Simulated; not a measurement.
## Step by step: formation energy of CaHCl (P4/nmm) from the elements

This concerns the formation energy of CaHCl (P4/nmm) from the elements. Reaction: Ca (fcc) + 1/2 Cl2 (gas) + 1/2 H2 (gas) → CaHCl (P4/nmm). The sign is products less reactants. The value is per atom of the solid.

CaHCl (P4/nmm), 6 atoms in the cell; this is a cell from a database of computed structures that this text hasn't matched to a measured one. Conventional cell: a = 3.7601 Å, b = 3.7601 Å, c = 7.5121 Å, α = 90.00°, β = 90.00°, γ = 90.00°.

Setting: static, neutral cells (PAW) whose structures rest at the PBE level. The program runs with its default PAW set. Other levels take these structures. The lattices are those relaxed with PBE, so at other levels the solids can be strained, which adds to the spread. A dispersion term (D3(BJ), or D4 for r2SCAN) was computed beside these levels and is taken off wherever the name lacks it.

Total energies of the cells in eV, at zero smearing width. They compare only within one column; the weights balance every element.

| cell | atoms | weight | PBE | RPBE |
|---|---|---|---|---|
| CaHCl (P4/nmm) | 6 | +1 | -5833.51178 | -5849.61455 |
| Ca (fcc) | 1 | −2 | -1816.86108 | -1821.20931 |
| Cl2 (gas) | 2 | −1 | -2158.88836 | -2166.61721 |
| H2 (gas) | 2 | −1 | -31.74439 | -32.07150 |

PBE: (-5833.51178) − 2 × (-1816.86108) − (-2158.88836) − (-31.74439) = -9.157 eV; dividing by 6 atoms gives -1.53 eV/atom.

RPBE: (-5849.61455) − 2 × (-1821.20931) − (-2166.61721) − (-32.07150) = -8.507 eV; dividing by 6 atoms gives -1.42 eV/atom.

What follows from the PBE value: A formula unit of CaHCl has 3 atoms, so it forms with -1.5261 × 3 = -4.578 eV, or -441.7 kJ/mol at 96.485 kJ/mol per eV.
